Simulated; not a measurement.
RbBr: response to strain

The reference is RbBr in the rock salt structure (space group Fm-3m, No. 225).

```
RbBr
1.0
    0.00000     3.50886     3.50886
    3.50886     0.00000     3.50886
    3.50886     3.50886     0.00000
Rb Br
1 1
Direct
  0.00000   0.00000   0.00000
  0.50000   0.50000   0.50000
```

Cartesian axes are those of the cell as printed.

Strains are applied to the cell and any free atomic positions relax; under biaxial strain the out-of-plane vector relaxes too.

Level of theory: PBE (PAW, without spin-orbit coupling).

Candidates:
(a) biaxial strain +0.83 %, plane normal [111], relaxed out of plane
(b) biaxial strain −0.83 %, plane normal [111], relaxed out of plane
(c) biaxial strain +1.25 %, plane normal [111], relaxed out of plane
(d) biaxial strain −2.08 %, plane normal [111], relaxed out of plane

Order them by out-of-plane strain, highest first.

(d) biaxial strain −2.08 %, plane normal [111], relaxed out of plane (+2.13 %), (b) biaxial strain −0.83 %, plane normal [111], relaxed out of plane (+0.86 %), (a) biaxial strain +0.83 %, plane normal [111], relaxed out of plane (-0.87 %), (c) biaxial strain +1.25 %, plane normal [111], relaxed out of plane (-1.31 %)

Whether these cells are dynamically stable was not tested.
